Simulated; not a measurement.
# A computed series for P: response to strain

Consider P (space group Cmce, No. 64; layered, stacked along the Cartesian y axis; relaxed with 0.1 eV smearing).

```
CELL_PARAMETERS angstrom
      1.66135    -5.09336     0.00000
      1.66135     5.09336     0.00000
      0.00000     0.00000     4.15930
ATOMIC_POSITIONS crystal
  P  0.89348 0.10652 0.07157
  P  0.10652 0.89348 0.92843
  P  0.39348 0.60652 0.42843
  P  0.60652 0.39348 0.57157
```

Cartesian axes are those of the cell as printed.

Strains are applied to the cell and any free atomic positions relax; under biaxial strain the out-of-plane vector relaxes too; under stress the whole cell relaxes.

Calculations: PBE-D3(BJ), without spin-orbit coupling.

Notes on the quantities. pressure: mean of the normal stresses, compression positive.

| case | pressure | volume per atom |
|---|---|---|
| base | 0.0 GPa | 17.60 Å³ |
| biaxial strain −2.56 %, plane normal [001], relaxed out of plane | 2.1 GPa | 17.16 Å³ |
| biaxial strain +1.00 %, plane normal [001], relaxed out of plane | -0.7 GPa | 17.75 Å³ |
| biaxial strain +2.30 %, plane normal [001], relaxed out of plane | -1.5 GPa | 17.94 Å³ |
| isotropic strain −2.29 % | 3.4 GPa | 16.42 Å³ |
| isotropic strain −2.06 % | 3.1 GPa | 16.53 Å³ |
| isotropic strain −0.76 % | 1.1 GPa | 17.20 Å³ |
| uniaxial strain ε_zz = +1.69 % | -0.5 GPa | 17.90 Å³ |
| uniaxial stress, 1 GPa compression along z | – | [?] |
| uniaxial stress, 5 GPa tension along x | – | [?] |

**Question.** Complete the table.

**Answer.** 
- uniaxial stress, 1 GPa compression along z, volume per atom: 17.08 Å³
- uniaxial stress, 5 GPa tension along x, volume per atom: 17.11 Å³

Beyond what the load breaks, stability against distortions was not tested.
